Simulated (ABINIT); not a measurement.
A short convergence ladder for BAs (F-43m, 2 atoms in the cell)

```
CELL_PARAMETERS angstrom
      0.00000     2.38283     2.38283
      2.38283     0.00000     2.38283
      2.38283     2.38283     0.00000
ATOMIC_POSITIONS crystal
  B  0.00000 0.00000 0.00000
  As 0.25000 0.25000 0.25000
```

Base method: PBE, PAW (JTH v2.0 PBE PAW) (plane waves; ABINIT).

Base settings: pseudos = [B.GGA_PBE-JTH.xml, As.GGA_PBE-JTH.xml]; ecut = 544 eV; pawecutdg = 1088 eV; occopt = 3; tsmear = 0.00073499 Ha; ngkpt = 7 7 7; nshiftk = 1; shiftk = 0 0 0; potentials = JTH v2.0 PBE PAW; nband = 14.

Core times come from one kind of shared machine, to one figure; runs under 30 s give none.

**The force threshold of a relaxation**

On BAs (R3m, 2 atoms in the cell): one atom moved by 0.15 angstrom.

In this ladder: ionmov = 2; ntime = 40.

The mesh stays at the base's, so the ladder's end is converged at best in this setting alone.

Only quantities that move along the ladder and can be compared are tabulated. The largest force left is the length of an atom's force vector, while tolmxf is tested on each Cartesian component, so the length can exceed the threshold in a finished relaxation.

These are the values that this program gave, and no reference: the one-centre exchange-correlation terms come from a truncated expansion.

```csv
tolmxf,free energy less the last step's (meV/atom),largest force left (eV/Å),relaxation steps,core time / last (rough)
0.00389 Ha/bohr,1.12,0.2805,3,0.9
0.00194 Ha/bohr,0.02,0.0335,4,1
0.000972 Ha/bohr,0.02,0.0335,4,1
0.000583 Ha/bohr,0.02,0.0335,4,0.9
0.000389 Ha/bohr,0.02,0.0335,4,0.8
0.000194 Ha/bohr,0.00,0.0008,5,1
9.72e-05 Ha/bohr,0.00,0.0008,5,1
3.89e-05 Ha/bohr,0.00,0.0008,5,1
1.94e-05 Ha/bohr,0.00,0.0008,5,1
```

Coarsest tolmxf that holds the free energy within 1 meV/atom of the last step, with all finer ones: 0.00194 Ha/bohr; the step before is off by 1.1 meV/atom.

Coarsest tolmxf that holds the largest force left within 0.02 eV/Å of the last step, with all finer ones: 0.000194 Ha/bohr; the step before is off by 0.033 eV/Å.

On the base run: the starting cell has typed, rounded lattice constants, without a prior relaxation at this level. Its lattice was rescaled by up to half a per cent. In the base run, with a pressure of about 4 GPa the cell is away from its equilibrium volume at this level.
